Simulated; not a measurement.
Consider InSb in the zinc blende structure (space group F-43m, No. 216; a = 6.5189 Å). Axes: x, y, z lie along the cube axes.

Structures relaxed with PBEsol/PAW, no spin-orbit coupling.

Base:

Simulated powder pattern, Mo Kα, λ = 0.71073 Å (kinematic, ideal powder, no thermal factors, no anomalous dispersion; the 8 strongest lines at most, above 2 %, up to 2θ = 40°):

| 2θ (°) | I/Imax (%) | hkl |
|---|---|---|
| 10.84 | 100 | (111) |
| 17.74 | 86 | (220) |
| 20.83 | 55 | (311) |
| 25.19 | 16 | (400) |
| 27.49 | 24 | (331) |
| 30.98 | 34 | (422) |
| 32.91 | 18 | (333) |
| 37.63 | 18 | (531) |

It is then changed as follows: biaxial strain +2.50 %, plane normal [111], relaxed out of plane (Cartesian); in-plane vectors clamped, the third vector and the atoms free.

Problem. Predict the new powder pattern.

Solution. 
Simulated powder pattern, Mo Kα, λ = 0.71073 Å (kinematic, ideal powder, no thermal factors, no anomalous dispersion; the 8 strongest lines at most, above 2 %, up to 2θ = 40°):

```
2θ (°)  d (Å)  I/Imax (%)       hkl
------  -----  ----------  --------
10.62   3.840         100  (1 -1 1)
11.00   3.706          34     (111)
17.30   2.362          60  (2 -2 0)
17.78   2.299          56     (202)
20.35   2.012          19  (1 -3 1)
20.55   1.992          41  (3 -1 1)
24.91   1.648          22     (400)
30.49   1.351          23  (4 -2 2)
```

The indices refer to the base's conventional cell; one index is shown for lines that coincide. The space group is now R3m (No. 160).

Whether these cells are dynamically stable was not tested. All final runs are without spin polarisation.
